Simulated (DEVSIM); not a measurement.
Structure: Pd/Ta2O5/p-InP capacitor, at 300 K.

| layer (left to right) | material | thickness (nm) | Na (cm⁻³) |
|---|---|---|---|
| 1 | Ta2O5 | 23.0 | - |
| 2 | InP | 8100 | 6e15 |

Metal gate on the left, work function 5.2 eV. Fixed charge at the semiconductor interface 2.9e11 cm⁻² (in units of +e); no interface traps.

Constants are typed, rounded textbook-type inputs, not results; the design itself was drawn at random and stands for no fabricated device. Values at 300 K.

| parameter | Ta2O5 | InP |
|---|---|---|
| gap (eV) | 4.4 | 1.344 |
| affinity (eV) | 3.3 | 4.38 |
| permittivity | 24 | 12.5 |
| Nc (cm⁻³) | - | 5.7e17 |
| Nv (cm⁻³) | - | 1.1e19 |

Simulated with DEVSIM: 1D Poisson equation in equilibrium, Boltzmann statistics, complete ionisation; no quantum confinement or tunnelling. Metal contacts follow the ideal Schottky-Mott rule: no Fermi-level pinning, no interface dipoles.

Tabulate band edges, carrier densities and field at 0.3 V on the gate.

Energies count from the Fermi level of the right contact; mesh points crowd at the junctions.

| x (μm) | Ec (eV) | Ev (eV) | n (cm⁻³) | p (cm⁻³) | field (V/cm) |
|---|---|---|---|---|---|
| 0.000 | 1.600 | -2.800 | < 1e2 | < 1e2 | -4800 |
| 0.001740 | 1.599 | -2.801 | < 1e2 | < 1e2 | -4800 |
| 0.005605 | 1.597 | -2.803 | < 1e2 | < 1e2 | -4800 |
| 0.01395 | 1.593 | -2.807 | < 1e2 | < 1e2 | -4800 |
| 0.02084 | 1.590 | -2.810 | < 1e2 | < 1e2 | -4800 |
| 0.02282 | 1.589 | -2.811 | < 1e2 | < 1e2 | -4800 |
| 0.02437 | 0.513 | -0.831 | 1.4e9 | 120000 | 33000 |
| 0.03041 | 0.533 | -0.811 | 6.4e8 | 260000 | 32000 |
| 0.04398 | 0.576 | -0.768 | 1.2e8 | 1400000 | 31000 |
| 0.07712 | 0.673 | -0.671 | 2800000 | 5.9e7 | 28000 |
| 0.1646 | 0.885 | -0.459 | 780 | 2.1e11 | 20000 |
| 0.5222 | 1.148 | -0.196 | < 1e2 | 5.6e15 | 330 |
| 1.271 | 1.150 | -0.194 | < 1e2 | 6.0e15 | ≈ 0 |
| 3.249 | 1.150 | -0.194 | < 1e2 | 6.0e15 | ≈ 0 |
| 6.659 | 1.150 | -0.194 | < 1e2 | 6.0e15 | ≈ 0 |
| 7.537 | 1.150 | -0.194 | < 1e2 | 6.0e15 | ≈ 0 |
| 7.897 | 1.150 | -0.194 | < 1e2 | 6.0e15 | ≈ 0 |
| 8.033 | 1.150 | -0.194 | < 1e2 | 6.0e15 | ≈ 0 |
| 8.098 | 1.150 | -0.194 | < 1e2 | 6.0e15 | ≈ 0 |
| 8.114 | 1.150 | -0.194 | < 1e2 | 6.0e15 | ≈ 0 |
| 8.120 | 1.150 | -0.194 | < 1e2 | 6.0e15 | ≈ 0 |
| 8.123 | 1.150 | -0.194 | < 1e2 | 6.0e15 | ≈ 0 |
